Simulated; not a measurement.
# TaAs (I4_1md): the defect As on the Ta site

All values below come from PBE, PAW (plane waves to 420 eV). Set-up: 72-site cell; 4×4×3 shifted k-points; start: the Ta site; no spin–orbit coupling; energies good to tenths of an eV; the relaxation kept the symmetry of the starting site; flagged in the runs: a host that isn't quite at rest in this cell.

Neighbours after relaxation, in Å: of the As atom: As 2.56, As 2.56, As 2.56, As 2.56, Ta 2.85, Ta 2.85.

Formation energies E_f are those of the neutral cell. Chemical conditions: As-rich (Δμ(As) = 0.00 eV, Δμ(Ta) = -1.09 eV; only phases computed here count, gases as isolated molecules at 0 K); Ta-rich (Δμ(As) = -1.09 eV, Δμ(Ta) = 0.00 eV; only phases computed here count, gases as isolated molecules at 0 K). Reference phases: As: rhombohedral As, Ta: bcc Ta.

```json
[
 {"charge": "0", "moment (μB)": "not spin-polarised", "largest move off a lattice site (Å)": "0.67", "E_f, As-rich (eV)": "2.46", "E_f, Ta-rich (eV)": "4.64"}
]
```

Flagged in the runs: a host that isn't quite at rest in this cell.

All states together cost roughly 90 core-minutes.
